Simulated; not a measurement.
# KBr, response to strain

Consider KBr in the rock salt structure (space group Fm-3m, No. 225; a = 6.7052 Å). Axes: x, y, z lie along the cube axes.

Strains are applied to the cell and any free atomic positions relax; under biaxial strain the out-of-plane vector relaxes too; under stress the whole cell relaxes.

Computed with DFT with PBE, PAW potentials and a 420 eV plane-wave cutoff, scalar-relativistic without spin-orbit coupling.

Notes on the quantities. energy relative to the base: free energy F; pressure: mean of the normal stresses, compression positive.

| variant | volume per atom | space group | band gap | energy relative to the base | pressure |
|---|---|---|---|---|---|
| base | 37.68 Å³ | Fm-3m (No. 225) | 4.31 eV | 0 meV/atom | 0.00 GPa |
| biaxial strain −0.92 %, plane normal [001], relaxed out of plane | 37.11 Å³ | I4/mmm (No. 139) | 4.35 eV | +0.7 meV/atom | 0.22 GPa |
| biaxial strain +1.40 %, plane normal [001], relaxed out of plane | 38.57 Å³ | I4/mmm (No. 139) | 4.25 eV | +1.4 meV/atom | ___ |
| biaxial strain −1.34 %, plane normal [110], relaxed out of plane | 37.07 Å³ | Immm (No. 71) | 4.33 eV | +1.1 meV/atom | 0.24 GPa |
| biaxial strain −1.16 %, plane normal [110], relaxed out of plane | 37.15 Å³ | Immm (No. 71) | 4.33 eV | ___ | 0.20 GPa |
| isotropic strain −3.17 % | 34.21 Å³ | Fm-3m (No. 225) | 4.57 eV | +16 meV/atom | ___ |
| uniaxial strain ε_yy = −2.07 % | 36.90 Å³ | I4/mmm (No. 139) | 4.36 eV | +1.7 meV/atom | 0.32 GPa |
| uniaxial stress, 3 GPa compression along x | 35.98 Å³ | I4/mmm (No. 139) | 4.39 eV | +20 meV/atom | – |
| tensor shear ε_xy = +2.42 % | 37.66 Å³ | Immm (No. 71) | 4.25 eV | +1.4 meV/atom | 0.00 GPa |
| uniaxial stress, 1 GPa tension along z | 39.04 Å³ | I4/mmm (No. 139) | ___ | +6.5 meV/atom | – |

Question: Complete the table.

Answer: 
- biaxial strain +1.40 %, plane normal [001], relaxed out of plane, pressure: -0.28 GPa
- biaxial strain −1.16 %, plane normal [110], relaxed out of plane, energy relative to the base: +0.8 meV/atom
- isotropic strain −3.17 %, pressure: 1.64 GPa
- uniaxial stress, 1 GPa tension along z, band gap: 4.22 eV

Stability under load was not tested beyond the relaxation.
